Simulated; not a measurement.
System: Te vacancy in zinc-blende ZnTe (charge state +2). The step: one Te atom jumps into the vacancy from a nearby Te site (strongly reconstructed ends); the atom moves 4.47 Å along (0.00, -0.51, -0.51) of the unit cell; the moving atom starts with neighbours Zn at 2.59, 3 Zn at 2.68 Å and ends with Zn at 2.59, 2 Zn at 2.68, Zn at 2.70 Å. A PBE band (plane-wave PAW, one k-point at (0.250, 0.250, 0.250), 64 host sites, 79 SCF runs with any check of the saddle's order, static, no finite-size correction) gives a forward barrier of 1.48 eV. The saddle point's order was not checked. The charge state is imposed; whether it is stable for some Fermi level was not computed. Forms of the defect that were not tried may lie lower.

Single points at the band's start and saddle point can refine it. Rough cost of one point, in units of the band's mean SCF on the same machine:

```tsv
Level	Cost of one point
PBE, a 2×2×2 k-point mesh shifted by half a step	about 3
r2SCAN at 500 eV, one k-point at (0.250, 0.250, 0.250)	under 2
```

Q: Which of these move the barrier by more than 0.1 eV, and how far does each move it?

A: PBE, a 2×2×2 k-point mesh shifted by half a step: +0.05 eV; r2SCAN at 500 eV, one k-point at (0.250, 0.250, 0.250): +0.19 eV. Each functional is compared with PBE at the same k-points.

The program is a quantum-chemistry and plane-wave code.
